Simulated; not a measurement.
PbI2 (R-3m, No. 166, 6 atoms in the cell; start mp-569595)

Method: PBE0 (plane waves, PAW).

Run with plane-wave cutoff 460 eV, 6×6×6 k mesh, Fermi–Dirac smearing 0.01 eV, scalar-relativistic PAW data made under PBE.

Cell (relaxed with PBEsol):

```cif
data_I4Pb2
_chemical_formula_sum 'Pb2 I4'
_space_group_name_H-M_alt 'P 1'
_space_group_IT_number 1
_cell_length_a 14.45776
_cell_length_b 14.45776
_cell_length_c 14.45776
_cell_angle_alpha 18.073
_cell_angle_beta 18.073
_cell_angle_gamma 18.073
loop_
_space_group_symop_operation_xyz
  'x, y, z'
loop_
_atom_site_label
_atom_site_type_symbol
_atom_site_fract_x
_atom_site_fract_y
_atom_site_fract_z
_atom_site_occupancy
Pb1 Pb 0.58291 0.58291 0.58291 1
Pb2 Pb 0.41709 0.41709 0.41709 1
I1 I 0.12741 0.12741 0.12741 1
I2 I 0.87259 0.87259 0.87259 1
I3 I 0.29322 0.29322 0.29322 1
I4 I 0.70678 0.70678 0.70678 1
```

```yaml
band_gap: 3.62 eV (on the SCF k mesh)
```

Note: cell and atoms aren't relaxed at this level (largest force component 0.06 eV/Å, pressure 1.2 GPa).

Spin–orbit coupling is not included; with these elements it can move the gap by several tenths of an eV or more.

Computed values are for the static lattice.

A start named mp-… is a Materials Project structure, which need not be a measured phase.
